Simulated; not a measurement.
Subject: the energy of the free Ge(111) sheet (cell A) over Ge (diamond, Fd-3m). Reaction: 2 Ge (diamond) → cell A. The sign is products less reactants. The value is per atom of the right-hand side.

Cell A: a sheet of composition Ge2 laid out as a (111) plane of Ge (diamond, Fd-3m), 2 atoms, hexagonal cell of 4.07 Å (14.4 Å²), symmetry P-3m1, 0.7 Å thick under 16 Å of vacuum, in-plane vectors held at the crystal's; planes from bottom to top: Ge × 2; all atoms within 0.5 Å of the crystal's sites, so no reconstruction, which faces of such crystals often take at lower energy; a model cell; spin state with PBE: run without spin, k-point mesh 8×8×1.
```
Ge
1.0
    4.07385     0.00000     0.00000
   -2.03693     3.52806     0.00000
    0.00000     0.00000    16.69235
Ge
2
Direct
  0.33333   0.66667   0.47996
  0.66667   0.33333   0.52004
```

Reference: Ge (diamond, Fd-3m), 2 atoms in the cell, a perfect crystal on lattice vectors that match the other cells', k-point mesh 8×8×9 on the run's own vectors.

Computed with an electronic-structure code (plane waves, PAW), the program's default PAW set, cutoff 420 eV, 500 eV for r2SCAN. The structures are at rest with PBE, within the held lattices; other levels are single points on them. HSE06 runs on coarser k-point meshes, mended by the PBE difference between the two meshes. Neutral cells; Fermi-Dirac smearing of at most 0.05 eV in the solids, energies taken to zero width. The lattices are those relaxed with PBE or held as stated, so at other levels the solids can be strained, which adds to the spread. A dispersion term (D3(BJ), or D4 for r2SCAN) was computed beside these levels and is taken off wherever the name lacks it. Static lattices, no vibrational contributions. Cell A has symmetry P-3m1 and got no random move, so less symmetric positions, which may lie lower, weren't tried.

Estimate the value that r2SCAN returns for this input.

578 meV/atom, for 2 Ge (diamond) → cell A.

How does the value move with the functional?


```csv
Method,value (meV/atom),less r2SCAN
PBE,478,-100
HSE06,579,1
```

The levels span 101 meV/atom, from PBE (478) to HSE06 (579).

The program is a quantum-chemistry and plane-wave code.
